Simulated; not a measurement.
Seebeck coefficient (μV/K, mean over directions) of p-type NaNbO₃ (P4/mbm) against carrier density, PBEsol, rigid bands run with an electronic-structure code. Computed gap 1.67 eV; densities at which minority carriers matter at this gap, or further valleys turn the trend, are left out. Conductivity mass 1.84 mₑ (harmonic mean over directions), N_v = 2.7e20 cm⁻³ at 300 K.

| hole density | 300 K | 500 K |
|---|---|---|
| 1e16 cm⁻³ | 1099 | 1160 |
| 1e17 cm⁻³ | 901 | 961 |
| 1e18 cm⁻³ | 702 | … |
| 3e18 cm⁻³ | 608 | … |
| 1e19 cm⁻³ | 504 | 564 |
| 3e19 cm⁻³ | 410 | 470 |
| 1e20 cm⁻³ | 309 | … |
| 3e20 cm⁻³ | 220 | 274 |
| 1e21 cm⁻³ | 131 | 176 |

**Question.** What belongs in the gaps?

**Answer.** 
- 1e18 cm⁻³, 500 K: 763
- 3e18 cm⁻³, 500 K: 668
- 1e20 cm⁻³, 500 K: 367

Rigid bands with a gap fixed in temperature, one relaxation time for all states, no polarons or phonon drag, and whether or not such doping can be reached. Spin-orbit coupling is left out; where it splits the top of the valence band, N_v and the p-type Seebeck coefficient come out somewhat high without it.

Formula and space group known from diffraction (Crystallography Open Database), not checked to be the room-temperature form: NaNbO3 (P4/mbm).
